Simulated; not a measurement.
Base system: RbCl in the rock salt structure (space group Fm-3m, No. 225).

```xyz
2
Lattice="0.0000 3.3489 3.3489 3.3489 0.0000 3.3489 3.3489 3.3489 0.0000" Properties=species:S:1:pos:R:3 pbc="T T T"
Cl     0.0000     0.0000     0.0000
Rb     3.3489     3.3489     3.3489
```

Cartesian axes are those of the cell as printed.

Method: DFT with PBE, PAW potentials and a 420 eV plane-wave cutoff, no SOC.

Before the change:

The valence-band top at Γ is 0.00, 0.00, 0.00 eV.

Now apply this change: compressive biaxial strain of 2.39 % in the plane normal to [111], as in epitaxy on a mismatched substrate; the out-of-plane cell vector and the atoms relax.

What does the calculation give for the in-plane stress after the change?

The mean in-plane stress (compression positive) comes out as +0.5 GPa.

What happens to the out-of-plane strain?

The out-of-plane strain amounts to +2.40 %.

What happens to the valence-band top at Γ?

The valence-band top at Γ (three highest levels, from the VBM) changes from 0.00, 0.00, 0.00 eV to 0.00, 0.00, -0.06 eV.

The levels and masses belong to the bands next to the band gap. Stability against distortions was not tested.
